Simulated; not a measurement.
The reference is CdF₂ in the fluorite structure (space group Fm-3m, No. 225; a = 5.3840 Å). Axes: x, y, z lie along the cube axes.

All numbers come from PBEsol, no spin-orbit coupling.

Before the change:

The pressure comes out as 0.00 GPa.

It is then changed as follows: the cell is compressed by 2.50 % along z with no lateral relaxation; the atoms relax in the strained cell.

Q: Estimate the effect on the energy relative to the base.

A: The energy rises by 4.8 meV/atom.

Q: How does this affect the pressure?

A: The pressure (mean of the normal stresses, compression positive) goes from zero to 2.90 GPa.

No phonon test of stability was made.
